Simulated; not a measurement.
The boundary is one mirror-built cell; no search for the lowest one was made.

System: mirror twin boundary on (112) in SiRu (Pm-3m), on a plane of RuSi, the half below it mirrored, in-plane lattice of the filed cell; relaxed on a coarser mesh with the in-plane cell held.

Contact (Sharvin) terms of both leads are taken out of the resistance.

Values are means of three energies within 0.05 eV of the Fermi level, on a potential converged at a Fermi-Dirac width of 0.05 eV. Resistances leave out the leads' Sharvin resistance. Spin-orbit coupling is left out.

Q: Predict the specific resistance of the junction and the share of channels that pass from PBE.

A: AR = 2.6 × 10⁻¹⁵ Ω m²; 48 % of the channels of the narrower lead pass.
